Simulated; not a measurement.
SnS2 on SnS2 on SnS2 (SnS2 octahedral (1T); facing atoms over hollows or bridges), space group P-3m1.

```yaml
crystal:
  lattice:
    - [3.66429, 0.00000, 0.00000]
    - [-1.83214, 3.17337, 0.00000]
    - [0.00000, 0.00000, 33.08000]
  atoms:
    - { symbol: S, position: [0.66667, 0.33333, 0.27910] }
    - { symbol: Sn, position: [0.00000, 0.00000, 0.32395] }
    - { symbol: S, position: [0.33333, 0.66667, 0.36872] }
    - { symbol: S, position: [0.66667, 0.33333, 0.45527] }
    - { symbol: Sn, position: [0.00000, 0.00000, 0.50001] }
    - { symbol: S, position: [0.33333, 0.66667, 0.54475] }
    - { symbol: S, position: [0.66667, 0.33333, 0.63127] }
    - { symbol: Sn, position: [0.00000, 0.00000, 0.67604] }
    - { symbol: S, position: [0.33333, 0.66667, 0.72089] }
```

Computed with PBE+D3(BJ) (plane waves to 420 eV, PAW). Spin–orbit coupling is left out. Its k-point mesh 9×9×1, Fermi–Dirac width 0.01 eV. A dipole correction is on.

Problem. List the levels next to the gap at Γ (each layer is in its 1×1 cell, so no bands are folded in-plane), from the top of the valence band (the table ends after a fixed count of bands, which can cut a degenerate set).

Solution. 
```csv
band,E − E_v (eV)
v4,-0.201
v3,-0.201
v2,-0.163
v1,-0.163
c1,2.054
c2,2.502
c3,2.946
c4,3.714
```
